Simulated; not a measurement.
## HgSe, response to strain

Consider HgSe in the zinc blende structure (space group F-43m, No. 216; a = 6.063 Å). Axes: x, y, z lie along the cube axes.

Strains are applied to the cell and any free atomic positions relax; under biaxial strain the out-of-plane vector relaxes too.

Level of theory: plane-wave PAW DFT at the LDA level (unnamed code 420 eV), spin-orbit coupling left out.

Candidates:
(a) biaxial strain −1.25 %, plane normal [111], relaxed out of plane
(b) biaxial strain +0.42 %, plane normal [111], relaxed out of plane
(c) biaxial strain +2.08 %, plane normal [111], relaxed out of plane

Notes on the quantities. energy relative to the base: free energy F.

Q: Order them by energy relative to the base, highest first.

A: (c) biaxial strain +2.08 %, plane normal [111], relaxed out of plane (+6.8 meV/atom), (a) biaxial strain −1.25 %, plane normal [111], relaxed out of plane (+2.5 meV/atom), (b) biaxial strain +0.42 %, plane normal [111], relaxed out of plane (+0.3 meV/atom)

The mesh was chosen for an insulator and is coarse for the gapless case. No phonon test of stability was made. The final runs are not spin-polarised.
